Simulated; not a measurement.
## Element substitutions in Ti

The reference is Ti in the hcp (Mg type) structure (space group P6_3/mmc, No. 194).

```yaml
crystal:
  lattice:
    - [2.93591, 0.00000, 0.00000]
    - [-1.46796, 2.54258, 0.00000]
    - [0.00000, 0.00000, 4.63642]
  atoms:
    - { symbol: Ti, position: [0.33333, 0.66667, 0.75000] }
    - { symbol: Ti, position: [0.66667, 0.33333, 0.25000] }
```

Each row replaces one element on all its sites; cell and atoms are relaxed.

All numbers come from r2SCAN (PAW; 500 eV plane waves; no SOC).

| case | density | shortest interatomic distance | c/a ratio |
|---|---|---|---|
| base | 4.59 g/cm³ | 2.872 Å | 1.579 |
| Ti → Si | 3.41 g/cm³ | 2.642 Å | 1.714 |
| Ti → Tl | ___ | ___ | ___ |
| Ti → Mn | 8.76 g/cm³ | 2.446 Å | 1.624 |

### Question
What belongs in the blanks?

### Answer

- Ti → Tl, density: 11.29 g/cm³
- Ti → Tl, shortest interatomic distance: 3.460 Å
- Ti → Tl, c/a ratio: 1.591

No phonon test of stability was made. For Si and Mn in this form, whether it has been made was not checked. Starting moments died away, wholly or in part, for Ti → Mn; another magnetic solution may exist. All final runs are without spin polarisation. This is not the structure that Si has at room temperature and ambient pressure. This is not the structure that Mn has at room temperature and ambient pressure.
